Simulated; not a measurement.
Consider the energy change from cell B to cell A (C + 4 H + S taken out, in a slab cell with 25 atoms a plane). Reaction: cell B → cell A + 1/2 C2H6S2 (gas) + 1/2 H2 (gas). A negative value means that the right-hand side lies lower.

Cell A: a layer of MoS2 (R3m), 74 atoms, hexagonal cell of 15.77 Å (215.3 Å²), symmetry P3m1 within 0.02 Å, 3.3 Å thick under 16 Å of vacuum, in-plane vectors held at the crystal's; planes from bottom to top: S25 | Mo25 | S24; S missing from the crystal's sites; the host is a cell whose start was taken from, or built on, an entry of a structure database, and that this text hasn't matched to a measured one; spin state with PBE: run without spin, k-point mesh 2×2×1.
```xyz
74
Lattice="15.7656 0.0000 0.0000 -7.8828 13.6534 0.0000 0.0000 0.0000 18.9555" Properties=species:S:1:pos:R:3 pbc="T T T"
S      1.5843     0.9051     7.9288
Mo     0.0071     1.8242     9.4876
S      1.5831     0.9285    11.0627
S      0.0000     3.6409     7.9115
Mo    -1.5698     4.5554     9.4876
S      0.0320     3.6594    11.0359
S     -1.5771     6.3809     7.9288
Mo    -3.1531     7.2810     9.5059
S     -1.5575     6.3681    11.0627
S     -3.1531     9.1054     7.9464
Mo    -4.7327    10.0108     9.5132
S     -3.1531     9.0973    11.0805
S     -4.7270    11.8314     7.9464
Mo    -6.3070    12.7436     9.5059
S     -4.7340    11.8355    11.0805
S      4.7297     0.9030     7.9323
Mo     3.1616     1.8356     9.4871
S      4.7297     0.9315    11.0666
S      3.1752     3.6333     7.8753
Mo     1.6069     4.5686     9.4454
S      3.1973     3.7225    11.0127
S      1.5810     6.3945     7.8753
Mo     0.0173     7.2816     9.4871
S      1.6693     6.3691    11.0127
S     -0.0063     9.1059     7.9323
Mo    -1.5735    10.0108     9.5132
S      0.0184     9.0917    11.0666
S     -1.5793    11.8314     7.9464
Mo    -3.1531    12.7467     9.5132
S     -1.5723    11.8355    11.0805
S      7.8751     0.9051     7.9288
Mo     6.2978     1.8356     9.4871
S      7.8763     0.9285    11.0627
S      6.2842     3.6333     7.8753
Mo     4.7297     4.6091     9.4015
S      6.2620     3.7225    11.0127
S      4.7297     6.3716     7.8160
Mo     3.2033     7.2529     9.4015
S      3.1355     9.0870     7.8753
Mo     1.5854     9.9976     9.4871
S      3.2016     9.0232    11.0127
S      1.5683    11.8288     7.9288
Mo     0.0007    12.7436     9.5059
S      1.5891    11.8182    11.0627
S     11.0328     0.9084     7.9233
Mo     9.4523     1.8242     9.4876
S     11.0331     0.9086    11.0528
S      9.4594     3.6409     7.9115
Mo     7.8525     4.5686     9.4454
S      9.4274     3.6594    11.0359
S      7.8783     6.3945     7.8753
Mo     6.2561     7.2529     9.4015
S      7.7901     6.3691    11.0127
S      6.3239     9.0870     7.8753
Mo     4.7297     9.9775     9.4454
S      6.2577     9.0232    11.0127
S      4.7297    11.8330     7.9115
Mo     3.1528    12.7352     9.4876
S      4.7297    11.7961    11.0359
S     14.1922     0.9084     7.9233
Mo    12.6125     1.8205     9.4876
S     14.1919     0.9086    11.0528
S     12.6125     3.6445     7.9233
Mo    11.0292     4.5554     9.4876
S     12.6125     3.6442    11.0528
S     11.0365     6.3809     7.9288
Mo     9.4421     7.2816     9.4871
S     11.0168     6.3681    11.0627
S      9.4656     9.1059     7.9323
Mo     7.8740     9.9976     9.4871
S      9.4410     9.0917    11.0666
S      7.8911    11.8288     7.9288
Mo     6.3066    12.7352     9.4876
S      7.8703    11.8182    11.0627
```

Cell B: a layer of MoS2 (R3m), 80 atoms, hexagonal cell of 15.77 Å (215.3 Å²), symmetry P1 within 0.02 Å, 5.2 Å thick under 16 Å of vacuum, in-plane vectors held at the crystal's; planes from bottom to top: S25 | Mo25 | S25 | H | CH3, its two faces unlike (dipole correction applied); added, foreign or displaced atoms, above the top plane: CH3 bound through C to 1 S at 1.81 Å; H bound to 1 S at 1.43 Å; the host is a cell whose start was taken from, or built on, an entry of a structure database, and that this text hasn't matched to a measured one; spin state with PBE: run without spin, k-point mesh 2×2×1.
```
CELL_PARAMETERS angstrom
     15.76564     0.00000     0.00000
     -7.88282    13.65344     0.00000
      0.00000     0.00000    21.07218
ATOMIC_POSITIONS crystal
  S  0.13274 0.06705 0.37519
  Mo 0.06622 0.13389 0.44959
  S  0.13234 0.06723 0.52444
  S  0.13254 0.26727 0.37521
  Mo 0.06621 0.33388 0.44997
  S  0.13319 0.26720 0.52397
  S  0.13208 0.46729 0.37559
  Mo 0.06645 0.53393 0.45048
  S  0.13332 0.46706 0.52453
  S  0.13191 0.66695 0.37593
  Mo 0.06586 0.73347 0.45073
  S  0.13319 0.66734 0.52492
  S  0.13217 0.86636 0.37584
  Mo 0.06615 0.93416 0.44981
  S  0.13268 0.86758 0.52449
  S  0.33324 0.06758 0.37579
  Mo 0.26554 0.13354 0.44985
  S  0.33222 0.06695 0.52445
  S  0.33239 0.26637 0.37495
  Mo 0.26621 0.33402 0.44927
  S  0.33254 0.26718 0.52369
  S  0.33146 0.46708 0.37454
  Mo 0.26582 0.53380 0.44967
  S  0.33275 0.46733 0.52379
  S  0.33199 0.66727 0.37515
  Mo 0.26580 0.73391 0.44993
  S  0.33298 0.66745 0.52393
  S  0.33231 0.86724 0.37543
  Mo 0.26591 0.93387 0.45000
  S  0.33277 0.86727 0.52429
  S  0.53289 0.06780 0.37572
  Mo 0.46633 0.13383 0.45055
  S  0.53282 0.06660 0.52454
  S  0.53505 0.26781 0.37662
  Mo 0.46554 0.33271 0.44916
  S  0.53133 0.26620 0.52553
  S  0.53021 0.46622 0.37364
  Mo 0.46476 0.53467 0.44861
  S  0.53226 0.66790 0.37405
  Mo 0.46589 0.73419 0.44911
  S  0.53352 0.66825 0.52274
  S  0.53246 0.86769 0.37488
  Mo 0.46593 0.93397 0.44969
  S  0.53292 0.86724 0.52362
  S  0.73304 0.06798 0.37513
  Mo 0.66619 0.13339 0.45010
  S  0.73301 0.06638 0.52420
  S  0.73275 0.26875 0.37725
  Mo 0.66811 0.33576 0.45346
  S  0.73332 0.26529 0.52565
  S  0.73480 0.46649 0.37687
  Mo 0.66671 0.53612 0.44416
  S  0.73971 0.46039 0.53716
  S  0.73477 0.67029 0.37251
  Mo 0.66630 0.73456 0.44788
  S  0.73194 0.66571 0.52180
  S  0.73326 0.86849 0.37419
  Mo 0.66623 0.93407 0.44914
  S  0.73271 0.86676 0.52319
  S  0.93312 0.06780 0.37497
  Mo 0.86631 0.13395 0.44973
  S  0.93273 0.06687 0.52383
  S  0.93262 0.26784 0.37573
  Mo 0.86661 0.33360 0.45120
  S  0.93344 0.26640 0.52484
  S  0.93152 0.46756 0.37738
  Mo 0.86460 0.53192 0.45389
  S  0.93452 0.46648 0.52607
  S  0.93185 0.66507 0.37702
  Mo 0.86596 0.73434 0.44936
  S  0.93282 0.66920 0.52543
  S  0.93350 0.86744 0.37496
  Mo 0.86631 0.93413 0.44904
  S  0.93238 0.86745 0.52378
  C  0.53017 0.46885 0.60397
  S  0.53705 0.46921 0.51816
  H  0.60152 0.48315 0.62159
  H  0.51487 0.52673 0.61803
  H  0.47131 0.39644 0.61850
  H  0.78105 0.41852 0.57830
```

Reference: an isolated C2H6S2 molecule (singlet) in a box of 16 × 13 × 14 Å.
```xyz
10

C      1.8529    -0.3349    -0.1403
S      0.7079     0.4299    -1.3338
S     -0.6251     1.4319    -0.1553
C     -1.8604     0.1640     0.2771
H      2.3183     0.4305     0.4897
H      2.6249    -0.8357    -0.7407
H      1.3408    -1.0812     0.4774
H     -2.3102    -0.2581    -0.6279
H     -2.6321     0.6818     0.8634
H     -1.4169    -0.6282     0.8906
```

Reference: an isolated H2 molecule (singlet) in a box of 11 × 11 × 13 Å.

Plane-wave PAW calculations with the program, its default PAW set, cutoff 420 eV, 500 eV for r2SCAN. The structures are at rest with PBE+D3(BJ), within the held lattices; other levels are single points on them. HSE06 runs on coarser k-point meshes, mended by the PBE difference between the two meshes. Neutral cells; Fermi-Dirac smearing of at most 0.05 eV in the solids, energies taken to zero width. The lattices are those relaxed with PBE+D3(BJ), so at other levels the solids can be strained, which adds to the spread. Larger cells are relaxed from a start prepared with the learned potential CHGNet, on a coarser mesh till forces fall under 0.03 eV/Å, which some starts already meet. A dispersion term (D3(BJ), or D4 for r2SCAN) was computed beside these levels and is taken off wherever the name lacks it. The PAW files were made for PBE and serve at the other functionals too. Space groups of crystals are read within 0.01 Å. Nuclei at rest; no vibrational terms. The structures are the rest points that the relaxations reached, not proven lowest. The d electrons get no Hubbard U. No correction for cell size. Cell A has symmetry P3m1 within 0.02 Å and got no random move, so less symmetric positions, which may lie lower, weren't tried.

Levels: PBE, PBE+D3(BJ), r2SCAN, r2SCAN+D4, HSE06, HSE06+D3(BJ).

Problem. Do the levels agree on the sign?

Solution. downhill: PBE (-0.11); uphill: PBE+D3(BJ) (0.75), r2SCAN (0.13), r2SCAN+D4 (0.45), HSE06 (0.18), HSE06+D3(BJ) (1.09) (values in eV; within 0.05 eV of zero counts as too close to call). The levels shown span 1.20 eV, from PBE (-0.11) to HSE06+D3(BJ) (1.09). They disagree on the sign.
